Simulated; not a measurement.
**PbO under a change: uniaxial strain ε_xx = +1.20 %**

Consider PbO (space group P4/nmm, No. 129; a = 4.034 Å, c = 4.994 Å; layered, stacked along the Cartesian z axis). Axes: x, y, z lie along a, b, c of the conventional cell.

The change: the cell is stretched by 1.20 % along x with no lateral relaxation; the atoms relax in the strained cell.

The values are results of PBE-D3(BJ) (PAW, no SOC), not measurements. Settings: 8×8×7 k-points, 0.05 eV Fermi–Dirac smearing.

```json
[
 {"quantity": "shortest interatomic distance", "base": "2.341 Å", "changed": "2.343 Å", "shift": "+0.0027 Å"},
 {"quantity": "energy relative to the base (free energy F)", "base": "0 meV/atom", "changed": "+0.6 meV/atom", "shift": "+0.6 meV/atom"},
 {"quantity": "pressure (mean of the normal stresses, compression positive)", "base": "0.01 GPa", "changed": "-0.56 GPa", "shift": "-0.564 GPa"},
 {"quantity": "band gap (an upper bound: an edge found on the path is not a true extremum; the base alone)", "base": "1.27 eV", "changed": "1.33 eV", "shift": "+0.06 eV"},
 {"quantity": "largest internal atomic displacement", "base": "–", "changed": "0.014 Å", "shift": "–"},
 {"quantity": "stress (xx, yy, zz, yz, xz, xy; compression positive)", "base": "–", "changed": "(-0.74, -0.75, -0.18, 0.00, 0.00, 0.00) GPa", "shift": "–"}
]
```

Spin-orbit coupling, missing from the scalar runs, can matter with Pb. Whether these cells are dynamically stable was not tested. The D3 term's C6 switches between coordination references near this geometry, which can add small steps to energies.
